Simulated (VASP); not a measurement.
## Lattice constant a of insulating or semiconducting compounds of the cubic perovskite structure type: LDA against PBE

VASP (plane waves, PAW); cells keep the symmetry of their structure type. Static lattice, each level at its own minimum.

Here x stands for PBE a and y for LDA less PBE.

```
solid    PBE a (Å)  LDA less PBE (Å)  cut-off (eV)
-------  ---------  ----------------  ------------
SrTiO3       3.943                 ?           520
KTaO3        4.030            -0.068           520
BaTiO3       4.035            -0.082           520
KZnF3        4.138            -0.152           520
BaHfO3       4.202            -0.079           520
BaZrO3       4.238            -0.077           520
CsPbCl3      5.741            -0.208           520
CsSnI3       6.305            -0.252           520
```

Task: Fit y against x with a straight line, and predict the withheld value at x = 3.943.

Result: With u = x - 4.7, the rows have u = -0.6700, -0.6650, -0.5620, -0.4980, -0.4620, 1.0410, 1.6050. Means: u -0.030143, y -0.1311. About the means, the sum of products is -0.38823 and the sum of squares of u is 5.3218; the slope is their ratio. Least squares gives y = -0.1333 - 0.07295·u. Residuals (row less fit): 0.0164, 0.0028, -0.0597, 0.0180, 0.0226, 0.0012, -0.0016; standard error 0.0306 (degrees of freedom: 5). The slope is -0.0730 with a standard error of 0.013. At the withheld row, u = -0.7570, so y = -0.1333 - 0.07295 × (-0.7570) = -0.0781 Å. The calculation gives -0.080 Å, 0.0019 Å below the prediction (1.0 % of the range of y in the table). The row lies outside the fitted rows, so this is an extrapolation. From the scatter of the fitted rows alone, a prediction at this place has a standard error of 0.0341 Å, so the miss is 0.1 times that.

SrTiO3 is here the ideal cubic form; the compound distorts at low or room temperature. BaTiO3 is here the ideal cubic form; the compound distorts at low or room temperature. CsPbCl3 is here the ideal cubic form; the compound distorts at low or room temperature. CsSnI3 is here the ideal cubic form; the compound distorts at low or room temperature. The rows are a random draw from the solids of this series computed here; series whose standard error about the line passes 12 to 30 % of the range of y, or with no trend, aren't shown in this form.
